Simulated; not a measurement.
Consider a 32-atom cell of Zn(S,O) started in the zinc blende structure, site fractions S 0.812, O 0.188, short-range order -0.09 among the nearest mixed sites of the first mixed sublattice (0 is random, a negative value favours unlike neighbours), space group Fmm2 at the end, an ordered arrangement that its symmetry holds. Its start:

```yaml
crystal:
  lattice:
    - [-5.29914, 5.29914, 5.29757]
    - [5.29914, -5.29914, 5.29757]
    - [5.29737, 5.29737, -5.29757]
  atoms:
    - { symbol: Zn, position: [0.00081, 0.22290, 0.74979] }
    - { symbol: Zn, position: [0.99718, 0.49774, 0.50186] }
    - { symbol: Zn, position: [0.00185, 0.75289, 0.25000] }
    - { symbol: Zn, position: [0.22290, 0.00081, 0.74979] }
    - { symbol: Zn, position: [0.02998, 0.02998, 0.00263] }
    - { symbol: Zn, position: [0.27735, 0.27735, 0.49737] }
    - { symbol: Zn, position: [0.25355, 0.47193, 0.25000] }
    - { symbol: Zn, position: [0.50102, 0.72311, 0.75021] }
    - { symbol: Zn, position: [0.24589, 0.74533, 0.99814] }
    - { symbol: Zn, position: [0.49774, 0.99718, 0.50186] }
    - { symbol: Zn, position: [0.47193, 0.25355, 0.25000] }
    - { symbol: Zn, position: [0.72311, 0.50102, 0.75021] }
    - { symbol: Zn, position: [0.49861, 0.49861, 0.96995] }
    - { symbol: Zn, position: [0.77866, 0.77866, 0.53005] }
    - { symbol: Zn, position: [0.75289, 0.00185, 0.25000] }
    - { symbol: Zn, position: [0.74533, 0.24589, 0.99814] }
    - { symbol: S, position: [0.25024, 0.48831, 0.99698] }
    - { symbol: S, position: [0.25288, 0.75288, 0.75000] }
    - { symbol: S, position: [0.25009, 0.01478, 0.50607] }
    - { symbol: S, position: [0.48831, 0.25024, 0.99698] }
    - { symbol: O, position: [0.24867, 0.24867, 0.25000] }
    - { symbol: O, position: [0.49385, 0.49385, 0.73981] }
    - { symbol: S, position: [0.50326, 0.74133, 0.50302] }
    - { symbol: S, position: [0.75871, 0.99401, 0.99393] }
    - { symbol: S, position: [0.49705, 0.00527, 0.25000] }
    - { symbol: S, position: [0.75288, 0.25288, 0.75000] }
    - { symbol: S, position: [0.74133, 0.50326, 0.50302] }
    - { symbol: S, position: [0.99401, 0.75871, 0.99393] }
    - { symbol: S, position: [0.74581, 0.74581, 0.25000] }
    - { symbol: O, position: [0.00404, 0.00404, 0.76019] }
    - { symbol: S, position: [0.01478, 0.25009, 0.50607] }
    - { symbol: S, position: [0.00527, 0.49705, 0.25000] }
```

The mixing enthalpy is taken against the end members in the zinc blende type (which need not be the stable form of ZnO), relaxed in the same cell and mesh.

The numbers are results of PBE (plane waves to 420 eV, PAW), not measurements. Scalar-relativistic, without spin–orbit coupling; PBE gaps are too small against experiment. Its k-point mesh 3×3×3, Fermi–Dirac width 0.01 eV.

Question: Predict the alloy's volume, bond lengths, mixing enthalpy and gap.

Answer: 
- volume per atom = 18.45 Å³
- S–Zn bonds (within 1.22 times the sum of covalent radii) = 2.346 Å on average, from 2.320 to 2.401 (52)
- O–Zn bonds (within 1.22 times the sum of covalent radii) = 2.071 Å on average, from 2.032 to 2.131 (12)
- mixing enthalpy per site of the mixed sublattice = 92 meV
- departure of the mean lattice parameter from Vegard's line = under 0.15 %, inside the noise of the relaxations
- PBE gap over the mesh and listed points off it = 1.21 eV
